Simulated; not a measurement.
# ZnO: response to strain

The reference is ZnO in the wurtzite structure (space group P6_3mc, No. 186).

```xyz
4
Lattice="3.2300 0.0000 0.0000 -1.6150 2.7972 0.0000 0.0000 0.0000 5.2144" Properties=species:S:1:pos:R:3 pbc="T T T"
Zn     0.0000     1.8648     0.0080
Zn     1.6150     0.9324     2.6152
O      0.0000     1.8648     1.9839
O      1.6150     0.9324     4.5911
```

Strains are applied to the cell and any free atomic positions relax.

Method: PBEsol, PAW, 420 eV (no SOC).

Notes on the quantities. pressure: mean of the normal stresses, compression positive.

```
isotropic strain (%)  pressure (GPa)
--------------------  --------------
0                                0.0
0.6                             -2.5
1.2                             -4.8
1.8                             -6.9
2.4                                ?
3                              -10.6
```

Question: Fit P = P₀ − Bδ + Cδ² with δ = (1 + ε)³ − 1 to the rows shown and predict the withheld row.

Answer: Least squares on the printed values gives P₀ = 0.0 GPa, B = 142 GPa (at held cell shape), C = 304 GPa (largest residual 0.0 GPa); this predicts -8.9 GPa, and the run gives -8.8 GPa, in agreement.

No phonon test of stability was made.
